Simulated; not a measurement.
OsSi (space group P2_13, No. 198)

```yaml
crystal:
  lattice:
    - [4.74284, 0.00000, 0.00000]
    - [0.00000, 4.74284, 0.00000]
    - [0.00000, 0.00000, 4.74284]
  atoms:
    - { symbol: Si, position: [0.16335, 0.33665, 0.66335] }
    - { symbol: Si, position: [0.33665, 0.66335, 0.16335] }
    - { symbol: Si, position: [0.66335, 0.16335, 0.33665] }
    - { symbol: Si, position: [0.83665, 0.83665, 0.83665] }
    - { symbol: Os, position: [0.87410, 0.62590, 0.37410] }
    - { symbol: Os, position: [0.62590, 0.37410, 0.87410] }
    - { symbol: Os, position: [0.37410, 0.87410, 0.62590] }
    - { symbol: Os, position: [0.12590, 0.12590, 0.12590] }
```

Computed with PBEsol (PAW, no SOC). Γ-centred 7×7×7 mesh, Fermi–Dirac width 0.05 eV.

The volume per atom is 13.34 Å³. The density is 13.59 g/cm³ and the band gap is 0.50 eV (uncertain: the edges found on the path are not clean extrema). The total energy is -5936.683 eV/atom (σ→0; compares only within this code and set-up).

Spin-orbit coupling, missing from the scalar runs, can matter with Os. No phonon test of stability was made.
